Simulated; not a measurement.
The parent structure is CsSnBr3 in the cubic perovskite structure (space group Pm-3m, No. 221; a = 5.7645 Å).

One thing is altered: hydrostatic tension (pressure −2 GPa).

Levels (PAW): PBEsol (420 eV, no SOC); r2SCAN (500 eV, spin-orbit coupling left out).

The geometry is relaxed with PBEsol.

| Quantity | Value |
|---|---|
| PBEsol lowest conduction level above the VBM at special points | R 0.80 eV; M 1.27 eV; X 1.67 eV; Γ 2.60 eV |
| PBEsol pressure | -2.00 GPa |
| PBEsol gap character | direct at R |

Task: What does r2SCAN give at this geometry for the lowest conduction level above the VBM at special points, pressure and gap character?

Result: The lowest conduction level above the VBM at special points becomes R 1.08 eV; M 1.52 eV; X 1.92 eV; Γ 3.07 eV (PBEsol: R 0.80 eV; M 1.27 eV; X 1.67 eV; Γ 2.60 eV); the pressure goes up by 0.48 GPa (-2.00 GPa → -1.52 GPa); the gap character is still direct at R.

Single points use the geometry relaxed with PBEsol. Their cutoffs differ, which shifts pressures a little. Load acts through the strain it causes; cell and atoms are relaxed under it. Whether these cells are dynamically stable was not tested. Many cubic perovskites are stable only at high temperature; tilts and polar distortions were not tested.
